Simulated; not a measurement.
A 48-atom cell of H on the S site in monolayer 1H MoS2, charge 0, off equilibrium (a step of a relaxation). Calculation: PBE, PAW (plane waves to 420 eV). 3×3×1 Γ-centred k-points, spin-polarised from a moment of 1 μB. The relaxation began from host sites, with small random moves.

```
48
Lattice="12.739 0.000 0.000 -6.369 11.032 0.000 0.000 0.000 20.000" Properties=species:S:1:pos:R:3 pbc="T T T"
Mo    -0.011     1.799    10.015
H      1.573     0.906    11.114
S      1.587     0.931     8.468
Mo    -1.588     4.592    10.015
S      0.016     3.640    11.571
S     -0.005     3.654     8.454
Mo    -3.187     7.370    10.018
S     -1.589     6.439    11.570
S     -1.600     6.436     8.450
Mo    -4.771    10.177    10.050
S     -3.180     9.235    11.580
S     -3.219     9.218     8.459
Mo     3.198     1.800     9.997
S      4.766     0.917    11.578
S      4.773     0.934     8.431
Mo     1.592     4.575    10.005
S      3.178     3.638    11.552
S      3.186     3.659     8.441
Mo     0.000     7.354    10.003
S      1.595     6.429    11.559
S      1.594     6.425     8.444
Mo    -1.601    10.132    10.001
S     -0.003     9.196    11.559
S     -0.003     9.196     8.442
Mo     6.368     1.838    10.007
S      7.961     0.917    11.568
S      7.967     0.924     8.444
Mo     4.778     4.595    10.003
S      6.370     3.681    11.566
S      6.371     3.680     8.443
Mo     3.188     7.357    10.002
S      4.774     6.437    11.566
S      4.786     6.442     8.444
Mo     1.594    10.116    10.003
S      3.191     9.195    11.563
S      3.199     9.201     8.447
Mo     9.562     1.835    10.015
S     11.160     0.907    11.597
S     11.157     0.928     8.445
Mo     7.964     4.601    10.005
S      9.554     3.680    11.572
S      9.562     3.675     8.449
Mo     6.376     7.368    10.016
S      7.962     6.437    11.572
S      7.964     6.447     8.449
Mo     4.798    10.126    10.015
S      6.388     9.221    11.586
S      6.410     9.219     8.464
```

Problem. Which atoms (counted from 1) feel the largest forces, and how much energy is released by the end of this relaxation?

Solution. 
```
atom     Fx     Fy     Fz  size (eV/Å)
----  -----  -----  -----  -----------
H2    -0.01   0.00  -0.49         0.49
S3     0.01  -0.03  -0.21         0.21
```
Relaxation lowers the energy by 0.086 eV.
